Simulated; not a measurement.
System: antifluorite Li2S. Method: PBE-D4 (plane waves, PAW).

Run with plane-wave cutoff 520 eV, 10×10×10 k mesh, Fermi–Dirac smearing 0.01 eV, scalar-relativistic PAW data made under PBE.

Cell (relaxed at this level):

```cif
data_Li8S4
_chemical_formula_sum 'Li8 S4'
_space_group_name_H-M_alt 'Fm-3m'
_space_group_IT_number 225
_space_group_name_Hall '-F 4 2 3'
_cell_length_a 5.64289
_cell_length_b 5.64289
_cell_length_c 5.64289
_cell_angle_alpha 90.000
_cell_angle_beta 90.000
_cell_angle_gamma 90.000
loop_
_atom_site_label
_atom_site_type_symbol
_atom_site_symmetry_multiplicity
_atom_site_Wyckoff_symbol
_atom_site_fract_x
_atom_site_fract_y
_atom_site_fract_z
_atom_site_occupancy
Li1 Li 8 c 0.25000 0.25000 0.25000 1
S1 S 4 a 0.00000 0.00000 0.00000 1
```
(The calculation used a cell of 3 atoms; values per cell refer to that cell.)

Question: What does this level give for the bulk modulus, band gap, smallest direct gap on the k points sampled and pressure derivative B′ of the bulk modulus?

Answer: 
- bulk modulus = 43.4 GPa
- band gap = 3.37 eV (indirect)
- smallest direct gap on the k points sampled = 4.42 eV
- pressure derivative B′ of the bulk modulus = 3.9

Computed values are for the static lattice.

It cost around 15 core-seconds (rough) of CPU time.
